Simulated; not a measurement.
**Several settings converged on the (110) slab of ZnS (cut from a parent of space group no. 216; 12 atoms in the cell)**

```yaml
crystal:
  lattice:
    - [5.43705, 0.00000, 0.00000]
    - [0.00000, 3.84457, 0.00000]
    - [0.00000, 0.00000, 23.61141]
  atoms:
    - { symbol: S, position: [0.25000, 0.25000, 0.29647] }
    - { symbol: S, position: [0.75000, 0.75000, 0.37788] }
    - { symbol: S, position: [0.25000, 0.25000, 0.45930] }
    - { symbol: S, position: [0.75000, 0.75000, 0.54071] }
    - { symbol: S, position: [0.25000, 0.25000, 0.62212] }
    - { symbol: S, position: [0.75000, 0.75000, 0.70353] }
    - { symbol: Zn, position: [0.00000, 0.25000, 0.37788] }
    - { symbol: Zn, position: [0.50000, 0.75000, 0.29647] }
    - { symbol: Zn, position: [0.00000, 0.25000, 0.54071] }
    - { symbol: Zn, position: [0.50000, 0.75000, 0.45930] }
    - { symbol: Zn, position: [0.00000, 0.25000, 0.70353] }
    - { symbol: Zn, position: [0.50000, 0.75000, 0.62212] }
```

Base method: PBE (plane waves, PAW).

Base settings: basis.ecutwfc = 420 eV; kpoints.mp_grid.grid = 3 5 1; hamiltonian.xc = pbe; hamiltonian.pseudopotentials = {kind: paw} (the program's default PAW files); scf.occupations.method = fermi_dirac; scf.occupations.width = 0.02 eV.

The count of work is k-points × plane waves × bands × iterations; it is no time. Core times come from one kind of shared machine, to one figure; runs under 30 s give none. Other load on the machine can shift them by a factor of two or more, so a coarser mesh can seem dearer than a finer one; the count of work is the better guide to cost here.

**The k-point mesh**

Only quantities that move along the ladder and can be compared are tabulated.

```csv
kpoints.mp_grid.grid,free energy less the last step's (meV/atom),largest difference of a force vector from the last step's (eV/Å),gap on the mesh (eV),count of work / last,core time / last (rough)
1 2 1,118.50,0.381,1.565,0.036,–
2 2 1,106.88,0.154,1.543,0.071,–
2 3 1,20.07,0.030,1.579,0.063,–
3 4 1,4.59,0.008,1.588,0.095,0.3
3 5 1,1.34,0.003,1.591,0.095,–
4 5 1,1.20,0.002,1.592,0.14,0.3
5 6 1,0.35,0.001,1.593,0.19,0.5
5 7 1,0.12,0.001,1.593,0.19,–
6 9 1,0.02,0.000,1.594,0.32,1.0
7 10 1,0.01,0.000,1.594,0.38,0.4
8 12 1,0.00,0.000,1.594,0.56,2
10 14 1,0.00,0.000,1.594,0.76,1
12 16 1,0.00,0.000,1.594,1.0,1
```

Coarsest kpoints.mp_grid.grid that holds the free energy within 0.5 meV/atom of the last step, with all finer ones: 5 6 1, at 0.19 of the last step's count of work; the step before is off by 1.2 meV/atom.

Coarsest kpoints.mp_grid.grid that holds the forces within 0.005 eV/Å of the last step, with all finer ones: 3 5 1, at 0.095 of the last step's count of work; the step before is off by 0.008 eV/Å.

**The depth of the slab**

On a (110) slab of ZnS (cut from a parent of space group no. 216; 4 atoms in the cell), and deeper slabs.

Surface energy = (E_slab − N e_bulk)/2A, with e_bulk from the bulk crystal on its finest mesh (286 k-points); errors per atom of slab and bulk, whose meshes differ, grow with N.

The mesh stays at the base's, so the ladder's end is converged at best in this setting alone.

Only quantities that move along the ladder and can be compared are tabulated.

```csv
atoms,unrelaxed surface energy (J/m²),gap on the mesh (eV),count of work / last,core time / last (rough)
4,0.697,1.715,0.041,–
8,0.776,1.537,0.12,–
12,0.785,1.591,0.21,–
16,0.788,1.645,0.32,–
20,0.790,1.683,0.46,0.4
24,0.791,1.710,0.62,0.7
32,0.795,1.741,1.0,1
```

Smallest size that holds the gap on the mesh within 0.05 eV: not settled: the last two steps still differ by 0.031 eV, over half the tolerance, so the ladder does not show it.

Smallest size that holds the unrelaxed surface energy within 0.05 J/m² of the last step, with all finer ones: 8, at 0.12 of the last step's count of work; the step before is off by 0.098 J/m².

On the base run: the starting cell has typed, rounded lattice constants, without a prior relaxation at this level. The slab is cut from that crystal, and its faces are unrelaxed. Its lattice was rescaled by up to half a per cent. Spin polarisation is off, though cut faces can carry moments; a gap of a slab can lie between surface states. In the base run, forces exceed 1 eV/Å.

Keys are those of the program.
